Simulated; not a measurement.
Base system: SnO in the litharge type structure (space group P4/nmm, No. 129; a = 3.793 Å, c = 4.764 Å; layered, stacked along the Cartesian z axis).

Method: DFT with r2SCAN+rVV10, PAW potentials and a 500 eV plane-wave cutoff, no spin-orbit coupling.

Before the change:

```
Property       Value
--------  ----------
Density   6.53 g/cm³
Band gap     0.01 eV
```

It is then changed as follows: a hydrostatic pressure of 9 GPa.

Problem. Predict the new density and band gap.

Solution. The density grows by 1.057 g/cm³, from 6.53 g/cm³ to 7.58 g/cm³; the band gap, already nearly zero, closes, and the valence and conduction bands overlap by about 1.2 eV.

Both final runs use a Gamma-centred 9 × 9 × 7 k-mesh. Load acts through the strain it causes; cell and atoms are relaxed under it. Stability against distortions was not tested. Competing high-pressure phases were not computed. All final runs are without spin polarisation. Real SnO is a semiconductor at ambient pressure; this level of theory nearly closes its gap even without load.
